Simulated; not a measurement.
Input and output of a self-consistent single point for BiTeBr (P3m1, 3 atoms in the cell) (unnamed code).

Computed with PBEsol, default PAW files made with PBE (plane waves; the unnamed code).

```
CELL_PARAMETERS angstrom
      4.29670     0.00000     0.00000
     -2.14835     3.72105     0.00000
      0.00000     0.00000     6.78735
ATOMIC_POSITIONS crystal
  Bi 0.00000 0.00000 0.01352
  Te 0.33333 0.66667 0.26093
  Br 0.66667 0.33333 0.73292
```

Reference input (self-consistent single point, DFT, PBEsol, plane waves, default PAW files made with PBE): basis.ecutwfc = 420 eV; kpoints.mp_grid.grid = 7 7 4; hamiltonian.xc = pbesol; hamiltonian.pseudopotentials = {kind: paw} (the program's default PAW files); scf.occupations.method = fermi_dirac; scf.occupations.width = 0.01 eV. This run's input differs from it in these lines:

Unnamed-code input:
```diff
@@ -13,3 +13,3 @@
 kpoints:
-  mp_grid: { grid: [7, 7, 4] }
+  mp_grid: { grid: [6, 6, 4] }
 hamiltonian:
```

Output (repeated stretches shortened):

```
SCF iter   1: F=—  HF=-21881.376927 eV  |F-HF|=—  |Δ(HF+E_count)|=         —  Δρ=1.87e-3  dr2=7.23e-3  ethr=1.77e-3  ⟨swp⟩=8.0  Hψ=2956  notcnv=0
all-band conjugate gradients solve this SCF's bands
preconditioner: auto → Resta (q_TF=auto, 2.291 Å⁻¹)
SCF iter   2: F=—  HF=-21881.373817 eV  |F-HF|=—  |Δ(HF+E_count)|=   3.11e-3  Δρ=9.71e-4  dr2=9.63e-4  ethr=1.90e-5  ⟨swp⟩=3.0  Hψ=1210  notcnv=0
   [... lines left out ...]
SCF iter   4: F=—  HF=-21881.374099 eV  |F-HF|=—  |Δ(HF+E_count)|=   9.98e-5  Δρ=1.12e-4  dr2=2.18e-5  ethr=4.05e-7  ⟨swp⟩=2.0  Hψ=768  notcnv=0
SCF iter   5: F=—  HF=-21881.374123 eV  |F-HF|=—  |Δ(HF+E_count)|=   2.41e-5  Δρ=2.23e-5  dr2=8.40e-7  ethr=5.72e-8  ⟨swp⟩=2.0  Hψ=771  notcnv=0
SCF iter   6: F=—  HF=-21881.374125 eV  |F-HF|=—  |Δ(HF+E_count)|=   1.87e-6  Δρ=8.67e-6  dr2=1.55e-7  ethr=2.63e-10  ⟨swp⟩=8.1  Hψ=3077  notcnv=0
SCF iter   7: F=-21881.374125 eV  HF=-21881.374125 eV  |F-HF|=2.67e-8  |Δ(HF+E_count)|=   2.15e-7  Δρ=2.77e-6  dr2=1.76e-8  ethr=2.63e-10  ⟨swp⟩=6.0  Hψ=2364  notcnv=0
SCF 1 converged in 7 iterations: F = -21881.374125 eV  dr2 = 1.76e-8
Free energy (F): -21881.374125 eV
Internal energy: -21881.374125 eV  (E = F + TS)
E sigma→0 (E₀):  -21881.374125 eV
Fermi energy:    6.171097 eV
--- Forces (eV/Å), atoms counted from 1 ---
  atom   1  Bi    -0.00000000     0.00000000    -0.50395027
  atom   2  Te    -0.00000000    -0.00000000     0.31935791
  atom   3  Br     0.00000000     0.00000000     0.18461583
--- Stress (GPa, compression-positive) ---
       -0.468534      -0.000000      -0.000000
       -0.000000      -0.468534       0.000000
       -0.000000       0.000000      -0.323988
  P = ⅓ Tr σ = -0.4204 GPa (-4.204 kbar)
  The stress holds the Pulay correction. Without it, at fixed plane waves, as pw.x and ABINIT print it: P = -0.4425 GPa
```

The run converged in 7 iterations. Against the reference run the free energy hardly moves (within 1 meV/atom), the pressure stays at -0.42 GPa, the largest force goes from 0.515 to 0.504 eV/Å and the gap on the mesh hardly changes (1.196 to 1.195 eV).

The starting cell comes from a database of computed structures (which also holds hypothetical and non-ambient phases and stackings), without a prior relaxation at this level. Its lattice was rescaled by up to half a per cent. One atom was moved a little off its site on purpose. Spin-orbit coupling is off. The unnamed code's pressure includes its estimate of the finite-basis (Pulay) stress. Another mesh or the band path of this cell gives a smaller gap, so this value is not converged in the mesh.
